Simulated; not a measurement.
Functionals compared on the (100) surface of fluorite in its 1x1 cell (cut with top plane Ca, bottom plane Ca), relaxed from an ideal cut (the real face may reconstruct), outermost plane spacing 1.38 Å in the ideal cut (one of several cuts of this face), with 1 Ca a cell over the bulk's ratio, in the program (plane waves, PAW). The structure was relaxed with PBE; the other rows are single points on it, each with its references at the same level. Cutoff 420 eV (500 eV for r2SCAN).

Slab: 13 atoms, Ca5F8, 11.0 Å thick at the start; k 7x7x1, smearing 0.025 eV, dipole-corrected; all atoms relaxed; held to the start's symmetry, so lower structures may exist; no spin (no spin-polarised run to compare, though such a face may carry moments), no spin-orbit, no U. The slab shows no gap on its mesh; the ionisation potential is counted from the bulk's valence band edge up to the vacuum level, not from the slab's Fermi level, so it isn't the work function. These notes are the PBE run's.

| functional | ionisation potential (eV) | rough cost of the single point |
|---|---|---|
| PBE | 10.14 | – |
| PBEsol | 10.10 | roughly 30 core-seconds |
| r2SCAN | 10.83 | very roughly 50 core-seconds |

The program is a code for electronic structure.
